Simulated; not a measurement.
The reference is Al in the fcc (Cu type) structure (space group Fm-3m, No. 225; a = 4.041 Å; relaxed with 0.1 eV smearing). Axes: x, y, z lie along the cube axes.

The values are results of PBE (PAW, no spin-orbit coupling), not measurements.

Base values:

- Pressure = 0.0 GPa
- Shortest interatomic distance = 2.858 Å

One thing is altered: compressive biaxial strain of 1.67 % in the plane normal to [111], as in epitaxy on a mismatched substrate; the out-of-plane cell vector and the atoms relax.

**Question.** How does this affect the energy relative to the base?

**Answer.** The energy rises by 3.6 meV/atom.

**Question.** How does this affect the ratio −ε⊥/ε∥?

**Answer.** The ratio −ε⊥/ε∥ amounts to 1.01.

**Question.** How does this affect the pressure?

**Answer.** The pressure (mean of the normal stresses, compression positive) goes from zero to 1.5 GPa.

**Question.** What does the calculation give for the shortest interatomic distance after the change?

**Answer.** The shortest interatomic distance shrinks by 0.048 Å to 2.810 Å.

Stability against distortions was not tested.
